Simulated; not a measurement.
ZnNi in the CsCl type structure (space group Pm-3m, No. 221; non-magnetic)

Space group Pm-3m (No. 221); a = b = c = 2.8416 Å, α = β = γ = 90.00°

```csv
atom,site,symmetry,x,y,z
Zn,1b,m-3m,0.5000,0.5000,0.5000
Ni,1a,m-3m,0.0000,0.0000,0.0000
```

Computed with PBEsol, no spin-orbit coupling. k-mesh 16×16×16 (Γ-centred); smearing 0.05 eV (Fermi–Dirac).

- Volume per atom: 11.47 Å³
- Density: 8.98 g/cm³
- Band gap: zero
- Total energy: -4543.198 eV/atom (σ→0; compares only within this code and set-up)

No phonon test of stability was made. Starting moments died away, wholly or in part, for the base; another magnetic solution may exist. The final runs are not spin-polarised.
